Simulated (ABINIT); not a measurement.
A self-consistent single point of YInCu (P-62m, 9 atoms in the cell) with ABINIT

Method: PBEsol, PAW (JTH v2.0 PBE PAW, files made for PBE) (plane waves; ABINIT).

This input was run:

```
# YInCu, JTH v2.0 PBE PAW
pp_dirpath "./"
pseudos "Y.GGA_PBE-JTH.xml, In.GGA_PBE-JTH.xml, Cu.GGA_PBE-JTH.xml"
acell 7.4298800998 7.4298800998 3.9474200000 Angstrom
rprim
         1.0000000000   -0.0000000031    0.0000000000
        -0.4999999973    0.8660254053    0.0000000000
         0.0000000000    0.0000000000    1.0000000000
natom 9
ntypat 3
znucl 39 49 29
typat 1 1 1 2 2 2 3 3 3
xred
         0.4096100000    0.0000000000    0.5000000000
         0.5903900000    0.5903900000    0.5000000000
         0.0000000000    0.4096100000    0.5000000000
         0.7465000000    0.0000000000    0.0000000000
         0.2535000000    0.2535000000    0.0000000000
         0.0000000000    0.7465000000    0.0000000000
         0.3333333333    0.6666666667    0.0000000000
         0.6666666667    0.3333333333    0.0000000000
         0.0000000000    0.0000000000    0.5000000000
ecut 30
pawecutdg 60
pawxcdev 0
ixc -116133
occopt 3
tsmear 0.00367493
nband 81
kptopt 1
ngkpt 3 3 5
nshiftk 1
shiftk 0 0 0
nstep 80
tolvrs 1.0e-11
prtwf 0
prtden 0
enunit 1
```

Output, abridged:

```
 Symmetries : space group P-6 2 m (#189); Bravais hP (primitive hexag.)

 -outvars: echo values of preprocessed input variables --------
            acell      1.4040438589E+01  1.4040438589E+01  7.4595427315E+00 Bohr
             ecut      3.00000000E+01 Hartree
           enunit           1
              ixc     -116133
         kptrlatt        3    0    0      0    3    0      0    0    5
          kptrlen      3.72977137E+01
            natom           9
            nband          81
            ngfft          72      72      40
          ngfftdg         100     100      54
             nkpt           9
            nstep          80
             nsym          12
           ntypat           3
           occopt           3
        pawecutdg      6.00000000E+01 Hartree
         pawxcdev           0
            rprim      1.0000000000E+00 -3.1000000000E-09  0.0000000000E+00
                      -4.9999999730E-01  8.6602540530E-01  0.0000000000E+00
                       0.0000000000E+00  0.0000000000E+00  1.0000000000E+00
          spgroup         189
           tolvrs      1.00000000E-11
           tsmear      3.67493000E-03 Hartree
            typat      1  1  1  2  2  2  3  3  3
           useylm           1
             xred      4.0961000000E-01 -1.1102230239E-16  5.0000000000E-01
                       5.9039000000E-01  5.9039000000E-01  5.0000000000E-01
                      -3.7007434154E-17  4.0961000000E-01  5.0000000000E-01
                       7.4650000000E-01 -1.1102230239E-16  0.0000000000E+00
                       2.5350000000E-01  2.5350000000E-01  0.0000000000E+00
                      -3.7007434154E-17  7.4650000000E-01  0.0000000000E+00
                       3.3333333333E-01  6.6666666667E-01  0.0000000000E+00
                       6.6666666667E-01  3.3333333333E-01  0.0000000000E+00
                      -3.7007434154E-17 -1.1102230239E-16  5.0000000000E-01
            znucl       39.00000   49.00000   29.00000

== DATASET  1 ==================================================================

 Real(R)+Recip(G) space primitive vectors, cartesian coordinates (Bohr,Bohr^-1):
 R(1)= 14.0404386 -0.0000000  0.0000000  G(1)=  0.0712228  0.0411205  0.0000000
 R(2)= -7.0202193 12.1593765  0.0000000  G(2)=  0.0000000  0.0822411  0.0000000
 R(3)=  0.0000000  0.0000000  7.4595427  G(3)=  0.0000000  0.0000000  0.1340565
 Unit cell volume ucvol=  1.2735154E+03 bohr^3
 Angles (23,13,12)=  9.00000000E+01  9.00000000E+01  1.20000000E+02 degrees

 Coarse grid specifications (used for wave-functions):

 getcut: wavevector=  0.0000  0.0000  0.0000  ngfft=  72  72  40
         ecut(hartree)=     30.000   => boxcut(ratio)=   2.07982

 Fine grid specifications (used for densities):

 getcut: wavevector=  0.0000  0.0000  0.0000  ngfft= 100 100  54
         ecut(hartree)=     60.000   => boxcut(ratio)=   2.04258

   3.01635517E+04                                ecore*ucvol(ha*bohr**3)

_setup2: Arith. and geom. avg. npw (full set) are    9996.289    9996.280

--- !BeginCycle
solver: {iscf: 17, nstep: 80, nline: 4, wfoptalg: 10, }
tolerances: {tolvrs: 1.00E-11, }
...

     iter   Etot(hartree)      deltaE(h)  residm     nres2
 ETOT  1  -877.82355869295    -8.778E+02 4.854E+00 2.497E+02
 ETOT  2  -885.18125893825    -7.358E+00 7.682E-02 4.609E+02
 ETOT  3  -883.93956570411     1.242E+00 6.992E-02 1.626E+01
 ETOT  4  -883.95038001462    -1.081E-02 5.169E-02 5.090E+00
 ETOT  5  -883.94958081406     7.992E-04 5.197E-03 3.599E+00
 ETOT  6  -883.94634909899     3.232E-03 4.206E-03 1.404E+00
   [... 11 lines left out ...]
 ETOT 18  -883.94489527389     2.331E-11 2.107E-03 2.411E-08
 ETOT 19  -883.94489527390    -3.979E-12 1.017E-03 1.041E-09
 ETOT 20  -883.94489527390    -1.819E-12 1.891E-03 2.387E-10
 ETOT 21  -883.94489527389     2.615E-12 7.281E-04 8.889E-11
 ETOT 22  -883.94489527388     1.546E-11 1.163E-03 3.383E-12

 At SCF step   22       nres2   =  3.38E-12 < tolvrs=  1.00E-11 =>converged.

 Cartesian components of stress tensor (hartree/bohr^3)
  sigma(1 1)=  9.38415305E-05  sigma(3 2)=  0.00000000E+00
  sigma(2 2)=  9.38415320E-05  sigma(3 1)=  0.00000000E+00
  sigma(3 3)=  1.15228632E-04  sigma(2 1)= -3.30688772E-13

 ----iterations are completed or convergence reached----

 reduced coordinates (array xred) for    9 atoms
       0.409610000000     -0.000000000000      0.500000000000
       0.590390000000      0.590390000000      0.500000000000
      -0.000000000000      0.409610000000      0.500000000000
       0.746500000000     -0.000000000000      0.000000000000
       0.253500000000      0.253500000000      0.000000000000
      -0.000000000000      0.746500000000      0.000000000000
       0.333333333333      0.666666666667      0.000000000000
       0.666666666667      0.333333333333      0.000000000000
      -0.000000000000     -0.000000000000      0.500000000000
 cartesian forces (eV/Angstrom) at end:
    1      0.04265935424226    -0.00000000013300    -0.00000000000000
    2     -0.02132967723566    -0.03694408441780    -0.00000000000000
    3     -0.02132967700660     0.03694408455080    -0.00000000000000
    4     -0.09196542694045     0.00000000028672     0.00000000000000
    5      0.04598271371712     0.07964439586012     0.00000000000000
    6      0.04598271322333    -0.07964439614684    -0.00000000000000
    7     -0.00000000000000    -0.00000000000000    -0.00000000000000
    8     -0.00000000000000    -0.00000000000000    -0.00000000000000
    9     -0.00000000000000    -0.00000000000000    -0.00000000000000
 frms,max,avg= 3.3792603E-02 9.1965427E-02   0.000E+00  0.000E+00  0.000E+00 e/A
 length scales= 14.040438588799 14.040438588799  7.459542731475 bohr
              =  7.429880099800  7.429880099800  3.947420000000 angstroms
 Fermi (or HOMO) energy (eV) =   7.79363   Average Vxc (eV)= -10.94290
 Eigenvalues (   eV  ) for nkpt=   9  k points:
 kpt#   1, nband= 81, wtk=  0.02222, kpt=  0.0000  0.0000  0.0000 (reduced coord)
-104.94486 -104.82433 -104.82433  -62.49368  -62.44362  -62.44362  -62.34347  -62.34346
 -62.32923  -62.32923  -62.32917  -62.32917  -34.76749  -34.75533  -34.75533  -14.87898
 -14.87898  -14.85991  -14.81318  -14.78029  -14.76155  -14.76155  -14.69038  -14.69038
   [... 8 lines left out ...]
 prteigrs : prtvol=0 or 1, do not print more k-points.

--- !EnergyTerms
comment             : Components of total free energy in Hartree
kinetic             :  1.07195323039614E+02
hartree             :  2.57583534160051E+02
xc                  : -5.44832665412880E+01
Ewald energy        : -5.18778632747058E+02
psp_core            :  2.36852673080197E+01
local_psp           : -6.65701444871176E+02
spherical_terms     : -3.34399997661539E+01
internal            : -8.83939219417991E+02
'-kT*entropy'       : -5.67622832625247E-03
total_energy        : -8.83944895646318E+02
total_energy_eV     : -2.40533638665196E+04
...

-Cartesian components of stress tensor (GPa)         [Pressure= -2.9707E+00 GPa]
- sigma(1 1)=  2.76091268E+00  sigma(3 2)=  0.00000000E+00
- sigma(2 2)=  2.76091273E+00  sigma(3 1)=  0.00000000E+00
- sigma(3 3)=  3.39014284E+00  sigma(2 1)= -9.72919794E-09

 Calculation completed.
```

The run converged in 22 iterations.

The starting cell comes from a database of computed structures (which also holds hypothetical and non-ambient phases and stackings), without a prior relaxation at this level. Spin polarisation is off. The potentials were made for another functional than the one used.

Cost on one core of a shared machine: roughly 20 min.
